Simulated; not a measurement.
**How far to go with the k-point mesh at a smearing width of 0.02 eV: CuZn (P4mm, 2 atoms in the cell)**

```
CELL_PARAMETERS angstrom
      2.94115     0.00000     0.00000
      0.00000     2.94115     0.00000
      0.00000     0.00000     2.94115
ATOMIC_POSITIONS crystal
  Zn 0.50000 0.50000 0.51700
  Cu 0.00000 0.00000 0.00000
```

Method: PBE (plane waves, PAW).

Base settings: basis.ecutwfc = 420 eV; kpoints.mp_grid.grid = 11 11 11; hamiltonian.xc = pbe; hamiltonian.pseudopotentials = {kind: paw} (the program's default PAW files); scf.occupations.method = gaussian; scf.occupations.width = 0.1 eV.

In this ladder: scf.occupations.width = 0.02 eV.

Only quantities that move along the ladder and can be compared are tabulated.

The count of work is k-points × plane waves × bands × iterations; it is no time. 

The starting cell has typed, rounded lattice constants, without a prior relaxation at this level. Its lattice was rescaled by up to half a per cent. One atom was moved a little off its site on purpose. Spin polarisation is off. The program's pressure includes its estimate of the finite-basis (Pulay) stress.

```tsv
kpoints.mp_grid.grid	free energy less the last step's (meV/atom)	pressure (GPa)	largest difference of a force vector from the last step's (eV/Å)	count of work / last
4 4 4	-23.08	2.04	0.021	0.012
5 5 5	-3.51	3.71	0.001	0.012
6 6 6	41.62	3.74	0.020	0.027
7 7 7	-8.43	2.83	0.007	0.027
8 8 8	-5.35	3.33	0.001	0.051
10 10 10	2.25	2.98	0.003	0.086
12 12 12	1.03	3.12	0.012	0.13
15 15 15	-1.50	2.99	0.000	0.20
22 22 22	-0.65	2.98	0.003	0.64
26 26 26	0.00	2.95	0.000	1.0
```

Coarsest kpoints.mp_grid.grid that holds the pressure within 0.1 GPa of the last step, with all finer ones: 15 15 15, at 0.20 of the last step's count of work; the step before is off by 0.17 GPa.

State of the free energy at the end of the ladder: still drifting one way, by 1.5 meV/atom over the last two steps, so the last step is no safe reference.

Coarsest kpoints.mp_grid.grid that holds the forces within 0.01 eV/Å of the last step, with all finer ones: 15 15 15, at 0.20 of the last step's count of work; the step before is off by 0.012 eV/Å.

Two neighbours can agree and both be off: 5 5 5 and 6 6 6 differ by 0.04 GPa in the pressure, yet lie about 0.80 GPa from the last step.

Keys are those of the program.
